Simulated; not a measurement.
## fcc Ag (1 1 1) on diamond (1 1 1) (film strained to the substrate, started from cuts of the bulks and a machine-learned relaxation; slabs C56 and Ag12)

A periodic stack without vacuum, fcc Ag (1 1 1) on diamond (1 1 1) (film strained to the substrate, started from cuts of the bulks and a machine-learned relaxation; slabs C56 and Ag12): substrate slab C56, film Ag12, surface cells [[-2, 2], [-2, 0]] and [[1, 1], [-1, 2]], film strained by -0.6 and -0.6 %, outermost planes C/C and Ag/Ag. Diamond was cut so that each outermost carbon atom kept only one bond to its slab, which is not the usual termination. In the relaxed stack these atoms have bonded to each other, into four-atom rings at the lower face and zigzag chains at the upper one, so the two interfaces differ and the barriers below belong to this rebonded diamond.

The start was prepared with a machine-learned potential, and the result is one local minimum, with the in-plane cell held and forces under 0.04 eV/Å; the film can end far from its bulk form.

Level of theory: PBE (plane waves to 420 eV, PAW). No spin–orbit coupling; the runs are not spin-polarised; PBE gaps are too small against experiment. Its k-point mesh 6×6×1, Fermi–Dirac width 0.05 eV.

- interface area = 22.1 Å²
- period = 25.21 Å
- heights between the nearest atoms of the two slabs at the two interfaces = 1.44 and 1.45 Å
- Ag–C contacts across the interfaces within 1.22 times the sum of covalent radii = 11, mean 2.38 Å
- hole barrier (PBE, at the middle of a substrate layer that carries a field) = 0.51 eV
- electron barrier (PBE, at the middle of a substrate layer that carries a field) = 3.62 eV
- slope of the mean potential energy in the substrate = +2.1 MV/cm × e

```xyz
68
Lattice="5.0508 -0.0003 0.0321 2.5251 4.3731 0.1095 3.0014 2.1787 25.2789" Properties=species:S:1:pos:R:3 pbc="T T T"
C      0.5920     1.9157     1.0511
C      4.1194     1.6998     1.2474
C      3.5691     3.1123     1.0861
C      5.0627     3.3349     1.2886
C      1.2875     1.4757     2.5636
C      3.9051     1.3946     2.6870
C      2.7755     3.5329     2.5710
C      5.1890     3.6184     2.7428
C      6.4913     4.2896     3.1546
C      3.9145     4.3504     3.1773
C      5.1502     2.1438     3.2836
C      2.6244     2.1159     3.1217
C      6.4547     4.2701     4.7529
C      3.8965     4.3025     4.7447
C      5.1563     2.1027     4.7697
C      2.6224     2.0959     4.6904
C      3.8836     2.8259     5.2421
C      6.4267     2.8167     5.2705
C      2.6423     0.6267     5.1632
C      5.1628     0.6270     5.2145
C      3.8790     2.7892     6.7906
C      6.4162     2.7859     6.8120
C      5.1549     4.9675     6.8313
C      7.6754     4.9660     6.8639
C      1.3617     1.3129     7.2511
C      3.8833     1.3149     7.2670
C      2.6197     3.5030     7.3239
C      5.1459     3.5029     7.3270
C      6.4016     1.2792     8.8280
C      3.8733     1.2809     8.8116
C      7.6617     3.4690     8.9003
C      5.1360     3.4698     8.8783
C      6.3952     4.1923     9.4179
C      3.8709     4.1917     9.4028
C      5.1338     1.9932     9.3500
C      2.6082     1.9931     9.3378
C      6.3854     4.1591    10.9708
C      3.8609     4.1585    10.9555
C      5.1239     1.9594    10.8931
C      2.5980     1.9591    10.8789
C      3.8577     2.6835    11.3956
C      6.3829     2.6849    11.4109
C      5.1193     4.8684    11.5136
C      7.6456     4.8685    11.5283
C      3.8479     2.6467    12.8977
C      6.3731     2.6507    12.9126
C      5.1098     4.8273    13.1281
C      7.6341     4.8275    13.1437
C      6.3695     1.2075    13.5034
C      3.8439     1.1935    13.4974
C      7.6311     3.3162    13.5219
C      5.1075     3.3157    13.5066
C      6.3599     1.7881    14.9860
C      3.8345     1.8103    14.9500
C      7.6314     2.6281    14.9502
C      5.0888     2.6279    14.9347
Ag     6.3465     5.6181    17.1936
Ag     6.3545     2.8477    17.1309
Ag     3.8275     4.2759    16.4591
Ag     8.0397     5.5987    19.4919
Ag     2.9930     2.7224    19.4043
Ag     5.4872     4.1692    19.4904
Ag     4.6276     5.5628    21.8876
Ag     4.6642     2.6204    21.8117
Ag     7.1678     4.0657    21.9287
Ag     6.2596     5.5539    24.2033
Ag     6.3384     2.5530    24.8554
Ag     8.9668     3.9928    24.1941
```
